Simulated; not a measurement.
PbI₂ (P3m1, No. 156, 30 atoms in the cell; start mp-580202)

Computed with LDA (PAW).

Settings: plane-wave cutoff 520 eV, 6×6×1 k mesh (along the axes of the cell as run), Fermi–Dirac smearing 0.01 eV, scalar-relativistic PAW data made under PBE.

Cell (relaxed at this level):

```yaml
crystal:
  lattice:
    - [4.46847, 0.00000, 0.00000]
    - [-2.23424, 3.86981, 0.00000]
    - [0.00000, 0.00000, 67.90107]
  atoms:
    - { symbol: Pb, position: [0.00000, 0.00000, 0.82674] }
    - { symbol: Pb, position: [0.33333, 0.66667, 0.32668] }
    - { symbol: Pb, position: [0.33333, 0.66667, 0.52661] }
    - { symbol: Pb, position: [0.33333, 0.66667, 0.12678] }
    - { symbol: Pb, position: [0.00000, 0.00000, 0.92660] }
    - { symbol: Pb, position: [0.33333, 0.66667, 0.42665] }
    - { symbol: Pb, position: [0.33333, 0.66667, 0.72645] }
    - { symbol: Pb, position: [0.33333, 0.66667, 0.22672] }
    - { symbol: Pb, position: [0.33333, 0.66667, 0.02688] }
    - { symbol: Pb, position: [0.33333, 0.66667, 0.62654] }
    - { symbol: I, position: [0.00000, 0.00000, 0.09934] }
    - { symbol: I, position: [0.33333, 0.66667, 0.89916] }
    - { symbol: I, position: [0.00000, 0.00000, 0.59910] }
    - { symbol: I, position: [0.66667, 0.33333, 0.85419] }
    - { symbol: I, position: [0.00000, 0.00000, 0.29923] }
    - { symbol: I, position: [0.00000, 0.00000, 0.19927] }
    - { symbol: I, position: [0.00000, 0.00000, 0.39920] }
    - { symbol: I, position: [0.66667, 0.33333, 0.15423] }
    - { symbol: I, position: [0.66667, 0.33333, 0.35413] }
    - { symbol: I, position: [0.33333, 0.66667, 0.79931] }
    - { symbol: I, position: [0.00000, 0.00000, 0.99945] }
    - { symbol: I, position: [0.66667, 0.33333, 0.55405] }
    - { symbol: I, position: [0.66667, 0.33333, 0.05434] }
    - { symbol: I, position: [0.66667, 0.33333, 0.65399] }
    - { symbol: I, position: [0.66667, 0.33333, 0.75388] }
    - { symbol: I, position: [0.66667, 0.33333, 0.95403] }
    - { symbol: I, position: [0.66667, 0.33333, 0.25416] }
    - { symbol: I, position: [0.00000, 0.00000, 0.49916] }
    - { symbol: I, position: [0.00000, 0.00000, 0.69900] }
    - { symbol: I, position: [0.66667, 0.33333, 0.45410] }
```

```
Quantity                       Result
--------  ---------------------------
band gap  1.91 eV (on the SCF k mesh)
```

Note: the relaxation could not lower the start's symmetry, so the cell can be a saddle point above a distorted one.

Spin–orbit coupling is not included; with these elements it can move the gap by several tenths of an eV or more.

The computed numbers hold no vibrational or temperature effects.

Computing time: about 25 core-minutes (a rough figure).

A start named mp-… is a Materials Project structure, which need not be a measured phase.

The program is a quantum-chemistry and plane-wave code.
